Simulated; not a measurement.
System: brucite Mg(OH)₂ (model structure). Method: rVV10 (PAW).

Numerical settings: plane-wave cutoff 500 eV, 12×12×6 k mesh (along the axes of the cell as run), gaussian smearing 0.02 eV, scalar-relativistic PAW data made under PBE.

Cell (relaxed at this level):

Space group P-3m1 (No. 164); a = b = 3.178 Å, c = 4.680 Å, α = β = 90.00°, γ = 120.00°

```csv
atom,site,symmetry,x,y,z
Mg,1a,-3m.,0.0000,0.0000,0.0000
H,2d,3m.,0.3333,0.6667,0.4304
O,2d,3m.,0.3333,0.6667,0.2229
```

Problem. Estimate the band gap that the calculation returns.

Solution. 
- band gap = 4.17 eV (on the SCF k mesh)

The computed numbers hold no vibrational or temperature effects.

The result took roughly 30 core-seconds.

A model structure was made by putting elements into a prototype or built by hand; here it ended with the formula and space group of a phase in our tables.
